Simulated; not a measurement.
Start from BN in the h-BN type structure (space group P6_3/mmc, No. 194; a = 2.5058 Å, c = 6.6162 Å; layered, stacked along the Cartesian z axis).

(Cell as relaxed with PBE-D3(BJ).)

Levels (PAW, earlier PAW set): PBE-D3(BJ) (420 eV, without spin-orbit coupling); PBEsol-D3(BJ) (420 eV, no spin-orbit coupling).

Each level relaxes its own structure.

```csv
base,PBE-D3(BJ),PBEsol-D3(BJ)
volume per atom,8.99 Å³,8.68 Å³
lattice parameter a,2.506 Å,2.500 Å
band gap,4.24 eV,4.08 eV
```

Perturbation: hydrostatic tension (pressure −1 GPa).

```json
[
 {"quantity": "volume per atom", "PBE-D3(BJ)": "9.42 Å³", "PBEsol-D3(BJ)": "?"},
 {"quantity": "c/a ratio", "PBE-D3(BJ)": "2.758", "PBEsol-D3(BJ)": "?"}
]
```

Problem. What does PBEsol-D3(BJ) give?

Solution. 
- volume per atom, PBEsol-D3(BJ): 9.02 Å³
- c/a ratio, PBEsol-D3(BJ): 2.660

PBE-D3(BJ)'s volume per atom lies 0.40 Å³ above PBEsol-D3(BJ)'s (4.5 %); PBE-D3(BJ)'s c/a ratio lies 0.098 above PBEsol-D3(BJ)'s. Neither level is exact; PBEsol-D3(BJ) is the comparison here, not a measurement.

Load acts through the strain it causes; cell and atoms are relaxed under it. No phonon test of stability was made.
